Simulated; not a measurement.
CsSnI3 (P4/mbm, No. 127, 10 atoms in the cell; start COD 4117958; high-temperature phase): smallest direct gap on the k points sampled by level of theory

No measured value is used here.

PBEsol and HSE06 are at the measured cell (47.05 Å³/atom), r²SCAN+rVV10 at its own relaxed cell (45.96 Å³/atom), so the gaps differ by structure as well as by level.

Put these levels in order of the smallest direct gap on the k points sampled that they give for CsSnI3 (P4/mbm, No. 127, 10 atoms in the cell; start COD 4117958; high-temperature phase), smallest first: HSE06, PBEsol, r²SCAN+rVV10.

PBEsol (0.27 eV), r²SCAN+rVV10 (0.47 eV), HSE06 (0.64 eV)

Computed values are for a static lattice. Levels without +SOC have no spin–orbit coupling; where heavier elements are present it shifts gaps, mostly down, and can invert bands.  Values are at the measured cell; r²SCAN+rVV10 at the level's own relaxed cell. Cutoffs and k meshes differ between the levels. The program's density-functional and Hartree–Fock values are scalar-relativistic unless marked +SOC, with PAW data made under PBE.
